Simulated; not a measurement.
Consider Li in the bcc (W type) structure (space group Im-3m, No. 229; a = 3.4352 Å).

The other end (x = 1) is Na in the bcc (W type) structure (space group Im-3m, No. 229): 36.91 Å³/atom, gap zero.

All numbers come from PBE, PAW, 420 eV (spin-orbit coupling left out).

For the base:

| Quantity | Value |
|---|---|
| Shortest interatomic distance | 2.975 Å |
| Band gap | zero |

The change: Na replaces 25.0 % of the Li, ordered in a cell of 4 atoms (starting symmetry P2/m) and fully relaxed.

Tabulated Pauling electronegativity and covalent radius: Li 0.98, 1.28 Å; Na 0.93, 1.66 Å.

Starting cell:

```xyz
4
Lattice="-1.8279 1.8279 1.8279 3.6558 3.6558 0.0000 -1.8279 1.8279 -5.4837" Properties=species:S:1:pos:R:3 pbc="T T T"
Li     0.0000     0.0000     0.0000
Li    -1.8279     1.8279    -1.8279
Li     0.0000     3.6558    -3.6558
Na     0.0000     3.6558     0.0000
```

Q: How does this affect the shortest interatomic distance?

A: The shortest interatomic distance decreases by 0.006 Å (2.975 Å → 2.969 Å).

Q: What happens to the mixing energy?

A: The mixing energy comes out as +0.04 eV/atom (to 0.01 eV only: unlike meshes or grids).

Q: Estimate the effect on the deviation of the volume from the linear.

A: The deviation of the volume from the linear (Vegard-type) interpolation comes out as -0.5 %.

Q: Predict the new band gap.

A: The band gap remains zero.

These are small ordered cells, not random alloys; other orderings at the same x differ. No phonon test of stability was made.
